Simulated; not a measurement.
(MgSe)6/(LiBr)6 rock salt (001) superlattice on BaO, space group P4/nmm.

```yaml
crystal:
  lattice:
    - [3.94120, 0.00000, 0.00000]
    - [0.00000, 3.94120, 0.00000]
    - [0.00000, 0.00000, 32.88315]
  atoms:
    - { symbol: Mg, position: [0.00000, 0.00000, 0.00219] }
    - { symbol: Se, position: [0.50000, 0.50000, 0.99989] }
    - { symbol: Mg, position: [0.50000, 0.50000, 0.08278] }
    - { symbol: Se, position: [0.00000, 0.00000, 0.08402] }
    - { symbol: Mg, position: [0.00000, 0.00000, 0.16720] }
    - { symbol: Se, position: [0.50000, 0.50000, 0.16651] }
    - { symbol: Mg, position: [0.50000, 0.50000, 0.24947] }
    - { symbol: Se, position: [0.00000, 0.00000, 0.25015] }
    - { symbol: Mg, position: [0.00000, 0.00000, 0.33389] }
    - { symbol: Se, position: [0.50000, 0.50000, 0.33265] }
    - { symbol: Mg, position: [0.50000, 0.50000, 0.41447] }
    - { symbol: Se, position: [0.00000, 0.00000, 0.41678] }
    - { symbol: Li, position: [0.00000, 0.00000, 0.49726] }
    - { symbol: Br, position: [0.50000, 0.50000, 0.50048] }
    - { symbol: Li, position: [0.50000, 0.50000, 0.58513] }
    - { symbol: Br, position: [0.00000, 0.00000, 0.58356] }
    - { symbol: Li, position: [0.00000, 0.00000, 0.66618] }
    - { symbol: Br, position: [0.50000, 0.50000, 0.66696] }
    - { symbol: Li, position: [0.50000, 0.50000, 0.75049] }
    - { symbol: Br, position: [0.00000, 0.00000, 0.74971] }
    - { symbol: Li, position: [0.00000, 0.00000, 0.83154] }
    - { symbol: Br, position: [0.50000, 0.50000, 0.83310] }
    - { symbol: Li, position: [0.50000, 0.50000, 0.91941] }
    - { symbol: Br, position: [0.00000, 0.00000, 0.91618] }
```

Calculation: PBE (plane waves to 420 eV, PAW). Scalar-relativistic, without spin–orbit coupling; PBE gaps are too small against experiment. Its k-point mesh 6×6×1, Fermi–Dirac width 0.01 eV.

List the levels next to the gap at Γ of this cell's own (folded) zone, from the top of the valence band (the table ends after a fixed count of bands, which can cut a degenerate set).


```json
[
 {"band": "v4", "E − E_v (eV)": "-0.285"},
 {"band": "v3", "E − E_v (eV)": "-0.285"},
 {"band": "v2", "E − E_v (eV)": "0.000"},
 {"band": "v1", "E − E_v (eV)": "0.000"},
 {"band": "c1", "E − E_v (eV)": "1.959"},
 {"band": "c2", "E − E_v (eV)": "2.342"},
 {"band": "c3", "E − E_v (eV)": "2.718"},
 {"band": "c4", "E − E_v (eV)": "2.925"}
]
```
